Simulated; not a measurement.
**NaF, thickness series**

Base system: NaF in the rock salt structure (space group Fm-3m, No. 225; a = 4.7016 Å). Axes: x, y, z lie along the cube axes.

Free-standing slabs (2 atom(s) a layer) normal to the z axis with 15 Å of vacuum; in-plane cell held at bulk.

Method: PBE, scalar-relativistic without spin-orbit coupling.

Candidates:
(a) 2 layers
(b) 7 layers
(c) 4 layers

Base values:

```
Quantity   Result
--------  -------
Band gap  6.09 eV
```

Question: Order them by band gap, highest first.

Answer: (b) 7 layers (5.68 eV), (c) 4 layers (5.62 eV), (a) 2 layers (5.49 eV)

Gaps are read on the SCF mesh and a high-symmetry path. Stability against distortions was not tested.
